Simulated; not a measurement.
## Step by step: formation energy of SiGe (Pmma) from the elements

Subject: the formation energy of SiGe (Pmma) from the elements. Reaction: Si (diamond) + Ge (diamond) → SiGe (Pmma). A negative value means that the right-hand side lies lower. The value is per atom of the solid.

SiGe (Pmma), 4 atoms in the cell; this is a structure built by hand that this text hasn't matched to a measured one. Conventional cell: a = 3.9577 Å, b = 3.9641 Å, c = 5.6022 Å, α = β = γ = 90.00°.

Setting: static, neutral cells (PAW) whose structures rest at the PBE level. The program runs with its default PAW set. Other levels take these structures. The lattices are those relaxed with PBE, so at other levels the solids can be strained, which adds to the spread. A dispersion term (D3(BJ), or D4 for r2SCAN) was computed beside these levels and is taken off wherever the name lacks it.

Total energies of the cells in eV, at zero smearing width. They compare only within one column; the weights balance every element.

```
cell          atoms  weight          PBE          LDA
------------  -----  ------  -----------  -----------
SiGe (Pmma)       4      +1  -9861.51456  -9648.63792
Si (diamond)      2      −1  -1271.61962  -1217.27963
Ge (diamond)      2      −1  -8589.96473  -8431.38740
```

PBE: (-9861.51456) − (-1271.61962) − (-8589.96473) = 0.070 eV; dividing by 4 atoms gives 0.02 eV/atom.

LDA: (-9648.63792) − (-1217.27963) − (-8431.38740) = 0.029 eV; dividing by 4 atoms gives 0.01 eV/atom.

What follows from the PBE value: A formula unit of SiGe has 2 atoms, so it forms with 0.0174 × 2 = 0.035 eV, or 3.4 kJ/mol at 96.485 kJ/mol per eV.
